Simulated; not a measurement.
Consider HgS in the zinc blende structure (space group F-43m, No. 216; a = 5.876 Å). Axes: x, y, z lie along the cube axes.

Method: PBEsol, PAW, cutoff 420 eV, without spin-orbit coupling.

For the base:

* **Shortest interatomic distance**: 2.544 Å
* **Pressure**: 0.0 GPa

Modification: biaxial strain +2.00 %, plane normal [001], relaxed out of plane (Cartesian); in-plane vectors clamped, the third vector and the atoms free.

**Question.** How does this affect the shortest interatomic distance?

**Answer.** The shortest interatomic distance goes up by 0.008 Å, from 2.544 Å to 2.552 Å.

**Question.** Predict the new pressure.

**Answer.** The pressure (mean of the normal stresses, compression positive) goes from zero to -0.5 GPa.

**Question.** Estimate the effect on the energy relative to the base.

**Answer.** The energy grows by 2.6 meV/atom.

With Hg present, leaving out spin-orbit coupling can change the band edges. Whether these cells are dynamically stable was not tested. The final runs are not spin-polarised.
